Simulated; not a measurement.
Consider PbF₂ in the fluorite structure (space group Fm-3m, No. 225; a = 6.0007 Å). Axes: x, y, z lie along the cube axes.

Calculations: plane-wave PAW DFT at the PBE level (unnamed code 420 eV), no spin-orbit coupling.

Strains are applied to the cell and any free atomic positions relax; under biaxial strain the out-of-plane vector relaxes too.

One change was made to it. Results:

```csv
quantity,base,after
"valley order (the lowest conduction-band minima on the path, energy above the VBM, named in the base's zone)","X along ⟨100⟩ 4.42 eV; L along ⟨111⟩ 5.03 eV; a point along ⟨110⟩, about 0.6 Å⁻¹ from Γ 5.40 eV","X along [010] 4.42 eV; L along [111] 4.92 eV; L along [1-1-1] 5.06 eV; a point along [1-10], about 0.6 Å⁻¹ from Γ 5.40 eV"
"pressure (mean of the normal stresses, compression positive)",0.0 kbar,7.4 kbar
```

Task: What was done to the base?
(A) biaxial strain −1.67 %, plane normal [111], relaxed out of plane
(B) biaxial strain −1.25 %, plane normal [111], relaxed out of plane
(C) biaxial strain +0.83 %, plane normal [111], relaxed out of plane
(D) biaxial strain −2.50 %, plane normal [111], relaxed out of plane

Result: B, biaxial strain −1.25 %, plane normal [111], relaxed out of plane. For comparison, the valley order in the other runs: biaxial strain −1.67 %, plane normal [111], relaxed out of plane gives X along [010] 4.41 eV; L along [111] 4.88 eV; L along [1-1-1] 5.07 eV; a point along [1-10], about 0.6 Å⁻¹ from Γ 5.40 eV; biaxial strain +0.83 %, plane normal [111], relaxed out of plane gives X along [001] 4.42 eV; L along [1-11] 5.00 eV; L along [111] 5.10 eV; a point along [01-1], about 0.6 Å⁻¹ from Γ 5.39 eV; biaxial strain −2.50 %, plane normal [111], relaxed out of plane gives X along [010] 4.41 eV; L along [111] 4.81 eV; L along [1-1-1] 5.08 eV; a point along [1-10], about 0.7 Å⁻¹ from Γ 5.40 eV.

Spin-orbit coupling, missing from the scalar runs, can matter with Pb. The levels and masses belong to the bands next to the band gap. Whether these cells are dynamically stable was not tested.
